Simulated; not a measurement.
# Nb vacancy + Zr on the Nb site in bcc Nb

These are PBE, PAW (plane waves to 420 eV) values and carry that method's errors. Set-up: 54-site cell; 4×4×4 shifted k-points; start: the Nb site; Nb 2.87 Å away; not converged in cell size; the relaxation kept the symmetry of the starting site; relaxed from one start, so a lower configuration may exist.

Neighbours after relaxation, in Å: of the emptied site: Zr 2.34, Nb 2.62; of the Zr atom: Nb 2.88, Nb 2.88, Nb 2.88.

Formation energies E_f are those of the neutral cell. Chemical conditions: host crystal and elements as references (Δμ(Nb) = 0.00 eV, Δμ(Zr) = 0.00 eV; Zr taken from its element, since no compound that bounds it was computed at this level; only phases computed here count, gases as isolated molecules at 0 K). Reference phases: Nb: bcc Nb, Zr: hcp Zr.

The name describes the start; the neighbours show where the atoms ended.

```
charge         moment (μB)  point group  largest move off a lattice site (Å)  E_f, host crystal and elements as references (eV)
------  ------------------  -----------  -----------------------------------  -------------------------------------------------
0       not spin-polarised          C3v                                 0.53                                               2.70
```

Point groups are those of the whole cell at tolerances of 0.03 and 0.1 Å ("near" where only the looser one holds); none is given for unsettled states.

All states together cost about 70 core-minutes (a rough figure).
